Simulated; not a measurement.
KZnF3, response to strain

The parent structure is KZnF3 in the cubic perovskite structure (space group Pm-3m, No. 221).

```
CELL_PARAMETERS angstrom
      4.12746     0.00000     0.00000
      0.00000     4.12746     0.00000
      0.00000     0.00000     4.12746
ATOMIC_POSITIONS crystal
  K  0.00000 0.00000 0.00000
  Zn 0.50000 0.50000 0.50000
  F  0.50000 0.00000 0.50000
  F  0.00000 0.50000 0.50000
  F  0.50000 0.50000 0.00000
```

Cartesian axes are those of the cell as printed.

Strains are applied to the cell and any free atomic positions relax; under biaxial strain the out-of-plane vector relaxes too.

Computed with Kohn–Sham DFT with the PBE functional, run with PAW and 420 eV plane waves, scalar-relativistic without spin-orbit coupling.

```tsv
biaxial strain, plane normal [111], relaxed out of plane (%)	out-of-plane strain (%)
0	0.00
0.5	-0.42
1	-0.84
1.5	?
2	-1.64
2.5	-2.03
```

Fit ε⊥ = −νε + γε² (strains in %) to the rows shown and predict the withheld row.

Least squares on the printed values gives ν = 0.85 (the biaxial Poisson response) and γ = 0.017 (largest residual 0.00 %); this predicts -1.24 %, and the run gives -1.24 %, in agreement.

Whether these cells are dynamically stable was not tested. Many cubic perovskites are stable only at high temperature; tilts and polar distortions were not tested.
